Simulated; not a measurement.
# Cu3SbSe4: biaxial strain −2.25 %, plane normal [001], relaxed out of plane

Base system: Cu₃SbSe₄ (space group I-42m, No. 121; a = 5.627 Å, c = 11.184 Å). Axes: x, y, z lie along a, b, c of the conventional cell.

Now apply this change: compressive biaxial strain of 2.25 % in the plane normal to [001], as in epitaxy on a mismatched substrate; the out-of-plane cell vector and the atoms relax.

Calculations: PBEsol (plane waves to 420 eV, PAW, no spin-orbit coupling). Settings: 12×12×12 k-points, 0.05 eV Fermi–Dirac smearing.

The space group remains I-42m (No. 121) and the shortest interatomic distance shrinks by 0.020 bohr, from 4.483 bohr to 4.463 bohr. The energy increases by 4.8 meV/atom and the pressure (mean of the normal stresses, compression positive) goes from zero to 1.0 GPa. The band gap stays zero in PBEsol, which misses the small gap of the real, semiconducting compound, and the out-of-plane strain amounts to +3.14 % (rough). The mean in-plane stress (compression positive) comes out as +1.5 GPa (rough).

Without a gap, anisotropic stresses and small strain energies can depend on the k-mesh; none denser than 12×12×12 was tried. Whether these cells are dynamically stable was not tested. All final runs are without spin polarisation.

The program is an electronic-structure code.
